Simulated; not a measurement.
# A computed series for AlHO2: pressure series

The parent structure is AlHO2 (space group Pnnm, No. 58; a = 4.160 Å, b = 4.694 Å, c = 2.840 Å; a cell from a computed database, its experimental status unchecked).

Cell and atoms are relaxed at each pressure within Pnnm symmetry, which holds each H midway between two O atoms. Off-centre H, as in real δ-AlOOH at low pressure, was not tried, so the shortest distance is that of a symmetric hydrogen bond and not of an ordinary O–H bond.

Level of theory: PBEsol (plane waves to 420 eV, PAW, no spin-orbit coupling).

Two rows of this table had their results exchanged by mistake.

```json
[
 {"pressure": "pressure −2 GPa", "volume per atom (Å³)": "7.00", "shortest distance (Å)": "1.212", "band gap": "5.97 eV"},
 {"pressure": "pressure −1 GPa", "volume per atom (Å³)": "6.96", "shortest distance (Å)": "1.211", "band gap": "6.03 eV"},
 {"pressure": "pressure 0.3 GPa", "volume per atom (Å³)": "6.92", "shortest distance (Å)": "1.210", "band gap": "6.10 eV"},
 {"pressure": "pressure 0.7 GPa", "volume per atom (Å³)": "6.78", "shortest distance (Å)": "1.205", "band gap": "6.35 eV"},
 {"pressure": "pressure 1.5 GPa", "volume per atom (Å³)": "6.89", "shortest distance (Å)": "1.208", "band gap": "6.16 eV"},
 {"pressure": "pressure 3 GPa", "volume per atom (Å³)": "6.84", "shortest distance (Å)": "1.207", "band gap": "6.24 eV"},
 {"pressure": "pressure 5 GPa", "volume per atom (Å³)": "6.91", "shortest distance (Å)": "1.209", "band gap": "6.12 eV"},
 {"pressure": "pressure 7.5 GPa", "volume per atom (Å³)": "6.71", "shortest distance (Å)": "1.203", "band gap": "6.48 eV"},
 {"pressure": "pressure 10 GPa", "volume per atom (Å³)": "6.65", "shortest distance (Å)": "1.200", "band gap": "6.60 eV"}
]
```

### Question
Which two?

### Answer
The rows for pressure 0.7 GPa and pressure 5 GPa: the volume has to fall steadily with pressure, so 6.91 Å³ belongs to pressure 0.7 GPa and 6.78 Å³ to pressure 5 GPa.

Load acts through the strain it causes; cell and atoms are relaxed under it. Whether these cells are dynamically stable was not tested. No other phases were tried under pressure.

The program is an electronic-structure code.
